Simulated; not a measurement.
## Ru: response to strain

Start from Ru in the hcp (Mg type) structure (space group P6_3/mmc, No. 194; a = 2.722 Å, c = 4.294 Å; relaxed with 0.1 eV smearing). Axes: x lies along a and z along c of the hexagonal cell.

Strains are applied to the cell and any free atomic positions relax.

Calculations: Kohn–Sham DFT with the PBE functional, run with PAW and 420 eV plane waves, scalar-relativistic without spin-orbit coupling.

Notes on the quantities. energy relative to the base: free energy F; pressure: mean of the normal stresses, compression positive.

```tsv
change	energy relative to the base	volume per atom	pressure
base	0 meV/atom	13.78 Å³	0.0 GPa
uniaxial strain ε_xx = −3.00 %	+24 meV/atom	13.36 Å³	10.3 GPa
uniaxial strain ε_xx = −2.50 %	+16 meV/atom	13.43 Å³	8.4 GPa
uniaxial strain ε_xx = −1.00 %	+2.5 meV/atom	13.64 Å³	3.2 GPa
uniaxial strain ε_xx = −0.50 %	+0.6 meV/atom	13.71 Å³	1.6 GPa
uniaxial strain ε_xx = +0.50 %	+0.6 meV/atom	13.84 Å³	-1.5 GPa
uniaxial strain ε_xx = +1.00 %	+2.3 meV/atom	13.91 Å³	-2.9 GPa
uniaxial strain ε_xx = +1.50 %	+5.2 meV/atom	13.98 Å³	-4.3 GPa
uniaxial strain ε_xx = +2.00 %	___	14.05 Å³	___
uniaxial strain ε_xx = +3.00 %	+20 meV/atom	14.19 Å³	-8.1 GPa
```

Problem. Fill in the withheld entries from the trend.

Solution. 
- uniaxial strain ε_xx = +2.00 %, energy relative to the base: +9.1 meV/atom
- uniaxial strain ε_xx = +2.00 %, pressure: -5.6 GPa

Whether these cells are dynamically stable was not tested. All final runs are without spin polarisation.
